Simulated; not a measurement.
An input for the program (PBE) and the part of its output that reports the quasi-harmonic study. Lengths are of the primitive cell. Dynamical quadrupoles are not included, which affects long acoustic waves in this non-centrosymmetric crystal.

Input:
```yaml
crystal:
  lattice:
    - [0.0, 2.2740962271, 2.2740962271]
    - [2.2740962271, 0.0, 2.2740962271]
    - [2.2740962271, 2.2740962271, 0.0]
  atoms:
    - { symbol: B, position: [0.0, 0.0, 0.0] }
    - { symbol: P, position: [0.25, 0.25, 0.25] }
kpoints:
  mp_grid: { grid: [10, 10, 10] }
hamiltonian:
  xc: pbe
  pseudopotentials: { kind: paw }
scf:
  occupations: { method: fixed }
phonons:
  method: dfpt
  qmesh: [5, 5, 5]
  temperatures: { t_max: 1000, t_step: 25 }
  thermal_expansion: {}
checkpoint:
  write: run
```

```
--- Thermal expansion: 11 cells in 3 rounds, 0 GPa ---
  no lower state was reached at cell 4
  without vibrations: a 3.21616, b 3.21616, c 3.21616 Å, V 23.5233 Å³, B 162.05 GPa
  at 0 K: a 3.22550, b 3.22550, c 3.22550 Å, V 23.7289 Å³, B 158.67 GPa
  zero-point expansion: a +0.290, b +0.290, c +0.290, V +0.874 %
      T/K        a/Å        b/Å        c/Å       V/Å³ | expansion of a, b, c, V (1e-6/K)   | that of V in the mean from 25 °C | C_P, C_V (J/mol K of the cell) | B_T, B_S (GPa)
     0.00    3.22550    3.22550    3.22550    23.7289 |    0.00    0.00    0.00    0.00 |    3.58 |     0.000     0.000 |   158.67   158.67
   100.00    3.22553    3.22553    3.22553    23.7295 |    0.35    0.35    0.35    1.05 |    5.25 |     6.003     6.002 |   158.63   158.64
   200.00    3.22585    3.22585    3.22585    23.7365 |    1.75    1.75    1.75    5.25 |    7.58 |    19.440    19.427 |   158.26   158.36
   298.15    3.22665    3.22665    3.22665    23.7542 |    3.25    3.25    3.25    9.74 |       - |    29.793    29.730 |   157.51   157.85
   375.00    3.22757    3.22757    3.22757    23.7745 |    4.11    4.11    4.11   12.34 |   11.12 |    35.260    35.132 |   156.76   157.34
   475.00    3.22903    3.22903    3.22903    23.8068 |    4.88    4.88    4.88   14.65 |   12.52 |    39.910    39.682 |   155.69   156.58
   575.00    3.23070    3.23070    3.23070    23.8437 |    5.39    5.39    5.39   16.18 |   13.60 |    42.850    42.516 |   154.55   155.77
   675.00    3.23250    3.23250    3.23250    23.8836 |    5.75    5.75    5.75   17.25 |   14.46 |    44.801    44.358 |   153.38   154.91
   775.00    3.23440    3.23440    3.23440    23.9259 |    6.01    6.01    6.01   18.03 |   15.15 |    46.160    45.607 |   152.18   154.03
   875.00    3.23638    3.23638    3.23638    23.9698 |    6.21    6.21    6.21   18.64 |   15.73 |    47.150    46.488 |   150.97   153.12
   975.00    3.23842    3.23842    3.23842    24.0151 |    6.38    6.38    6.38   19.13 |   16.23 |    47.901    47.128 |   149.75   152.20
  1000.00    3.23894    3.23894    3.23894    24.0266 |    6.41    6.41    6.41   19.24 |   16.34 |    48.061    47.261 |   149.44   151.97
  the static fit leaves 0.001 meV an atom of the energies and, of the stresses, 0.000 GPa of each cell's largest along a strain (root mean squares over the cells), whose Pulay part it has at -0.015 GPa
  vibrations' free energy: its fit leaves 0.0000 meV an atom at the most
  the electrons' free energy at temperature is not in it: every band gap is over 1.03 eV
  free energies summed between the sampled wave vectors
  estimated error of the fitted expansion in any direction: up to 0.022e-6/K, at 1000 K (an estimate, not a bound: it was exceeded on models of known expansion)
  by sums over the sampled wave vectors an expansion of the volume parts by up to 0.16e-6/K
  by a static energy of one degree less an expansion of the volume parts by up to 0.00e-6/K
  band gaps on the cells' k-points are 1.212 to 1.311 eV
```

Warnings of the run: phonon_interpolation_lacks_quadrupole_term, thermal_expansion_settings.

Cost: around 29 core-minutes (rough).

The crystal is held in this phase throughout; melting and phase transitions are not modelled.

The program is a quantum-chemistry and plane-wave code.
